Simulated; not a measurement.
**C under a change: isotropic strain −1.50 %**

The parent structure is C in the diamond structure (space group Fd-3m, No. 227; a = 3.5603 Å).

Now apply this change: an isotropic linear strain of −1.50 %; the atoms relax in the strained cell.

All numbers come from r2SCAN, scalar-relativistic without spin-orbit coupling. Γ-centred 16×16×16 mesh, Fermi–Dirac width 0.05 eV.

| quantity | base | changed | shift |
|---|---|---|---|
| volume per atom | 5.64 Å³ | 5.39 Å³ | -0.25 Å³ |
| space group | Fd-3m (No. 227) | Fd-3m (No. 227) | – |
| shortest interatomic distance | 2.913 bohr | 2.870 bohr | -0.0437 bohr |
| energy relative to the base (free energy F) | 0 meV/atom | +17 meV/atom | +17 meV/atom |
| pressure | 0.01 GPa | 22.20 GPa | +22.196 GPa |
| band gap | 4.36 eV | 4.47 eV | +0.11 eV |
| gap character | indirect, Γ → Γ–X (71 % along) | indirect, Γ → Γ–X (71 % along) | – |
| mean gap deformation potential ΔEg/Δln V | – | -2.4 eV | – |
| electron mass | 1.8 mₑ along k, 0.28 mₑ across (off the special points) | 1.6 mₑ along k, 0.27 mₑ across (off the special points) | – |
| hole mass (degenerate bands, along [100]) | 0.28, 0.28, 0.47 mₑ (at Γ) | 0.27, 0.27, 0.49 mₑ (at Γ) | – |

Final structure:

```
C
1.0
    0.00000     1.75344     1.75344
    1.75344     0.00000     1.75344
    1.75344     1.75344     0.00000
C
2
Cartesian
  0.00000   0.00000   0.00000
  0.87672   0.87672   0.87672
```

Masses are band curvatures over ±0.01 Å⁻¹ around the edge. Along k means along the line from Γ to the band edge. No phonon test of stability was made.
